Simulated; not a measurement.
# SiC (zinc blende, 3C), cut as rod along [001] centred on a tetrahedral void, finite, 90 atoms under an ending of 74 hydrogen atoms, 1.22 nm across, dimers on {100} faces

Computed with PBE (plane waves to 420 eV, PAW).

k-points: zone centre alone; occupations: Fermi-Dirac, 0.020 eV; spin polarisation not allowed. No spin-orbit coupling.

Levels round the gap, from the highest filled one. The participation number counts the atoms that a level spreads over, the last column its weight on the outer atoms and the ending.

| level | E (eV) | participation number | weight |
|---|---|---|---|
| filled, level 210 | ___ | 31 | 0.73 |
| filled, level 211 | -0.54 | 56 | 0.60 |
| filled, level 212 | -0.52 | 51 | 0.65 |
| filled, level 213 | -0.51 | 62 | 0.66 |
| filled, level 214 | -0.41 | 43 | 0.68 |
| filled, level 215 | -0.30 | 42 | 0.64 |
| filled, level 216 | -0.18 | 35 | 0.81 |
| filled, level 217 | 0.00 | 39 | 0.74 |
| empty, level 218 | ___ | 77 | 0.55 |
| empty, level 219 | 3.35 | 33 | 0.89 |
| empty, level 220 | 3.36 | 68 | 0.50 |
| empty, level 221 | 3.47 | 90 | 0.66 |
| empty, level 222 | 3.53 | 82 | 0.75 |
| empty, level 223 | 3.71 | 87 | 0.62 |
| empty, level 224 | 3.81 | 79 | 0.57 |
| empty, level 225 | ___ | 82 | 0.80 |

Question: Some entries are withheld; supply them.

Answer: 
- empty, level 218, E (eV): 3.30
- empty, level 225, E (eV): 3.84
- filled, level 210, E (eV): -0.59
